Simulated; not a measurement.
## LaCo5: isotropic strain −2.19 %

Take LaCo₅ (space group P6/mmm, No. 191; a = 4.933 Å, c = 3.928 Å; ferromagnetic) as the base.

One thing is altered: every lattice vector is shortened by 2.19 %; the atoms relax in the strained cell.

All numbers come from PBEsol, no spin-orbit coupling. Settings: 11×11×12 k-points, 0.05 eV Fermi–Dirac smearing.

```tsv
quantity	base	changed	shift
volume per atom	13.80 Å³	12.91 Å³	-0.89 Å³
shortest interatomic distance	4.585 bohr	4.484 bohr	-0.1004 bohr
energy relative to the base (free energy F)	0 meV/atom	+31 meV/atom	+31 meV/atom
pressure (mean of the normal stresses, compression positive)	0.0 GPa	11.9 GPa	+11.9 GPa
band gap	zero	zero	–
magnetic state	ferromagnetic	ferromagnetic	–
```

The magnetic state is the one reached from the starting moments; the real material's order can differ, and small cells can't hold many antiferromagnetic ones. No phonon test of stability was made.
